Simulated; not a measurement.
A computed series for NaBr: pressure series

Consider NaBr in the rock salt structure (space group Fm-3m, No. 225).

```
NaBr
1.0
    0.00000     3.01799     3.01799
    3.01799     0.00000     3.01799
    3.01799     3.01799     0.00000
Br Na
1 1
Direct
  0.00000   0.00000   0.00000
  0.50000   0.50000   0.50000
```

Cell and atoms are relaxed at each pressure.

Levels (PAW): PBE (420 eV, no spin-orbit coupling); PBEsol (420 eV, no spin-orbit coupling).

The base cell above is that of PBE; each level relaxes its own structures.

```tsv
case	shift of the gap caused by the change, PBE	shift of the gap caused by the change, PBEsol
pressure −2 GPa	-0.36 eV	-0.32 eV
pressure −1 GPa	-0.16 eV	-0.14 eV
pressure 1.8 GPa	+0.23 eV	?
pressure 4.2 GPa	+0.48 eV	+0.46 eV
pressure 9 GPa	+0.88 eV	?
pressure 18 GPa	+1.48 eV	?
pressure 30 GPa	+1.83 eV	?
pressure 45 GPa	+1.41 eV	+1.12 eV
pressure 60 GPa	+1.04 eV	+0.74 eV
```

Q: What belongs in the blanks?

A: 
- pressure 1.8 GPa, shift of the gap caused by the change, PBEsol: +0.22 eV
- pressure 9 GPa, shift of the gap caused by the change, PBEsol: +0.85 eV
- pressure 18 GPa, shift of the gap caused by the change, PBEsol: +1.43 eV
- pressure 30 GPa, shift of the gap caused by the change, PBEsol: +1.55 eV

The two levels differ by at most about 0.30 eV. They disagree on the order of pressure 60 GPa and pressure 9 GPa.

Load acts through the strain it causes; cell and atoms are relaxed under it. Whether these cells are dynamically stable was not tested. Competing high-pressure phases were not computed.
